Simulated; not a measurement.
**CsSnBr3 under load (space group Pm-3m): band-edge transport data**

Input:

```yaml
crystal:
  lattice:
    - [5.61983, 0.00000, 0.00000]
    - [0.00000, 5.61983, 0.00000]
    - [0.00000, 0.00000, 5.61983]
  atoms:
    - { symbol: Cs, position: [0.00000, 0.00000, 0.00000] }
    - { symbol: Sn, position: [0.50000, 0.50000, 0.50000] }
    - { symbol: Br, position: [0.50000, 0.00000, 0.50000] }
    - { symbol: Br, position: [0.00000, 0.50000, 0.50000] }
    - { symbol: Br, position: [0.50000, 0.50000, 0.00000] }
```

Computed with PBEsol with spin-orbit coupling, rigid bands (plane waves, PAW). Condition of this run: hydrostatic pressure 2 GPa (the target of the relaxation). How the cell was made: cell and atoms relaxed with PBEsol, then loaded as said.

```json
{
 "band_gap": "0.28 eV",
 "electron conductivity mass (300 K, dilute)": "0.27 mₑ",
 "effective density of states N_c (300 K)": "1.7e19 cm⁻³",
 "density_of_states_mass_electrons": "0.76 mₑ",
 "Seebeck coefficient, n-type 1e19 cm⁻³, 300 K": "-245 μV/K",
 "best n-type power factor at 300 K for τ = 10 fs (best axis; densities from 1e16 to 1e21 cm⁻³ tried, whether or not they can be reached)": "6.9 μW/(cm·K²) at 3e19 cm⁻³"
}
```

Rigid bands; masses and Seebeck coefficients take one relaxation time τ for all states and one kind of carrier; polarons and phonon drag are left out.

CsSnBr3 under load (space group Pm-3m): a high-temperature phase held by its symmetry.
